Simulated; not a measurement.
A self-consistent single point of Li₅FeF₈ (P1, 14 atoms in the cell) with the unnamed code.

Method: PBEsol+U, default PAW files made with PBE (plane waves; the unnamed code).

The change in words: lattice scaled by 0.985. Reference geometry:
```
Li5FeF8
1.0
    2.93275    -4.20342     0.00000
    2.93275     4.20342     0.00000
    0.00000     0.00000     6.00598
Li Fe F
5 1 8
Direct
  0.50172   0.99749   0.77513
  0.51418   0.01435   0.22274
  0.99262   0.49717   0.22022
  0.99564   0.49629   0.77059
  0.50825   0.49150   0.00062
  0.49584   0.50106   0.50557
  0.73136   0.26504   0.00679
  0.26128   0.73820   0.99245
  0.72735   0.27943   0.49674
  0.26799   0.72721   0.50526
  0.27779   0.27908   0.73937
  0.70653   0.72420   0.26253
  0.73119   0.71680   0.73995
  0.28825   0.27216   0.26204
```
Moments meant for the start (each program seeds them in its own way; μB, in the order of the atoms Li Li Li Li Li Fe F F F F F F F F): 0.0 0.0 0.0 0.0 0.0 4.0 0.0 0.0 0.0 0.0 0.0 0.0 0.0 0.0.

Reference input (self-consistent single point, DFT, PBEsol+U, plane waves, default PAW files made with PBE): basis.ecutwfc = 420 eV; kpoints.mp_grid.grid = 5 5 4; hamiltonian.xc = pbesol; hamiltonian.pseudopotentials = {kind: paw} (the program's default PAW files); hamiltonian.hubbard.sites = [{species: Fe, l: d, u_eff: 5.3}] eV; magnetization.spin_polarized = true; scf.occupations.method = gaussian; scf.occupations.width = 0.01 eV. This run's input differs from it in these lines:

```diff
@@ -3,5 +3,5 @@
   lattice:
-    - [2.93275000, -4.20342000, 0.00000000]
-    - [2.93275000, 4.20342000, 0.00000000]
-    - [0.00000000, 0.00000000, 6.00598000]
+    - [2.88875900, -4.14036900, 0.00000000]
+    - [2.88875900, 4.14036900, 0.00000000]
+    - [0.00000000, 0.00000000, 5.91589000]
   atoms:
```

The program printed (abridged):

```
SCF iter   1: F=—  HF=-11910.486652 eV  |F-HF|=—  |Δ(HF+E_count)|=         —  Δρ=3.34e-1 (↑1.14e-1 ↓3.34e-1)  dr2=2.72e2  dr2_m=1.84e1  M=1.261 μB ∫|m|=1.447 μB  β_m=0.30  ethr=3.10e-3  ⟨swp⟩=6.2  Hψ=24602  notcnv=0  defer=275
all-band conjugate gradients solve this SCF's bands
preconditioner: auto → Kerker (q_TF=auto, 2.516 Å⁻¹)
spin=Collinear: Kerker preconditioning applied to the charge; magnetization (m = ρ↑ − ρ↓) channel mixes plain (no charge-response kernel on spin).
   [... lines left out ...]
SCF iter  13: F=—  HF=-11880.762871 eV  |F-HF|=—  |Δ(HF+E_count)|=   3.12e-7  Δρ=1.06e-5 (↑1.02e-5 ↓1.06e-5)  dr2=3.34e-7  dr2_m=2.48e-9  M=5.000 μB ∫|m|=5.020 μB  β_m=0.69  ethr=9.60e-10  ⟨swp⟩=2.0  Hψ=9420  notcnv=0  defer=1137
SCF iter  14: F=-11880.762871 eV  HF=-11880.762871 eV  |F-HF|=2.04e-8  |Δ(HF+E_count)|=   2.08e-8  Δρ=1.78e-6 (↑1.78e-6 ↓1.33e-6)  dr2=9.60e-9  dr2_m=6.84e-10  M=5.000 μB ∫|m|=5.020 μB  ethr=1.15e-10  ⟨swp⟩=11.9  Hψ=33921  notcnv=0
SCF 1 converged in 14 iterations: F = -11880.762871 eV  dr2 = 9.60e-9
Magnetization: 5.0000 μB (46.0000 up, 41.0000 down)
Absolute magnetization: 5.0205 μB (∫|ρ↑−ρ↓|, with the PAW one-centre terms)
Spin contamination: 0.0024 ħ² per cell (⟨S²⟩ above its minimum at these occupations)
Per-site moments (μB) at R_I (Å): [(0.00010269035560962025, 0.7980520376713299), (0.00033345890654174897, 0.7693087545846754), (0.00013984207552535427, 0.7870264356467382), (0.00028104730302267453, 0.8127472809232933), (0.0006530868056976933, [...]
Free energy (F): -11880.762871 eV
Internal energy: -11880.762871 eV  (E = F + TS)
E sigma→0 (E₀):  -11880.762871 eV
Fermi energy:    3.547550 eV
--- Forces (eV/Å), atoms counted from 1 ---
  atom   1  Li    -0.12541419     0.03607310     0.05158535
  atom   2  Li    -0.35840000    -0.06817697     0.07453242
   [... lines left out ...]
--- Stress (GPa, compression-positive) ---
        2.792104      -0.167671      -0.497777
       -0.167672       4.151897       0.073613
       -0.497778       0.073612       2.620845
  P = ⅓ Tr σ = 3.1883 GPa (31.883 kbar)
  The stress holds the Pulay correction. Without it, at fixed plane waves, as pw.x and ABINIT print it: P = 2.4445 GPa
Occupation matrices written to occupation_matrices
```

The run converged in 14 iterations. 

The starting cell comes from a database of computed structures (which also holds hypothetical and non-ambient phases and stackings), without a prior relaxation at this level. Its atoms were displaced at random from the sites of space group no. 65. For this run, on top of that: lattice scaled by 0.985. With one magnetic atom in the cell only a parallel order is possible. With U or open f shells several self-consistent states can exist. Forces in this geometry exceed 1 eV/Å. The unnamed code's pressure includes its estimate of the finite-basis (Pulay) stress. Without the estimate this run gives 2.44 GPa.

These are the values that this program gave, and no reference: magnets with a U can end in a higher state.

Cost on one core of a shared machine: roughly 2 min.

Keys are those of the unnamed code.
